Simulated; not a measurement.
Mo₂C (Pbcn, No. 60) was calculated with PBEsol (PAW).

Numerical settings: plane-wave cutoff 520 eV, 12×10×12 k mesh (along the axes of the cell as run), Fermi–Dirac smearing of a width set by the program, no spin polarisation, scalar-relativistic PAW data made under PBE.

Cell (relaxed at this level):

```cif
data_C4Mo8
_chemical_formula_sum 'C4 Mo8'
_space_group_name_H-M_alt 'P 1'
_space_group_IT_number 1
_cell_length_a 4.70878
_cell_length_b 6.00437
_cell_length_c 5.17688
_cell_angle_alpha 90.000
_cell_angle_beta 90.000
_cell_angle_gamma 90.000
loop_
_space_group_symop_operation_xyz
  'x, y, z'
loop_
_atom_site_label
_atom_site_type_symbol
_atom_site_fract_x
_atom_site_fract_y
_atom_site_fract_z
_atom_site_occupancy
C1 C 0.00000 0.37716 0.25000 1
C2 C 0.50000 0.12284 0.75000 1
C3 C 0.00000 0.62284 0.75000 1
C4 C 0.50000 0.87716 0.25000 1
Mo1 Mo 0.24582 0.12249 0.07965 1
Mo2 Mo 0.25418 0.37751 0.57965 1
Mo3 Mo 0.74582 0.37751 0.92035 1
Mo4 Mo 0.75418 0.12249 0.42035 1
Mo5 Mo 0.75418 0.87751 0.92035 1
Mo6 Mo 0.74582 0.62249 0.42035 1
Mo7 Mo 0.25418 0.62249 0.07965 1
Mo8 Mo 0.24582 0.87751 0.57965 1
```

Task: What does this level give for the Voigt–Reuss–Hill bulk modulus, Voigt–Reuss–Hill shear modulus (Hill average), Young modulus and Poisson ratio?

Result: 
Voigt–Reuss–Hill bulk modulus: 315 GPa
Voigt–Reuss–Hill shear modulus (Hill average): 162 GPa
Young modulus: 415 GPa
Poisson ratio: 0.281

Elastic constants are with the ions relaxed.

Computed values are for the static lattice.
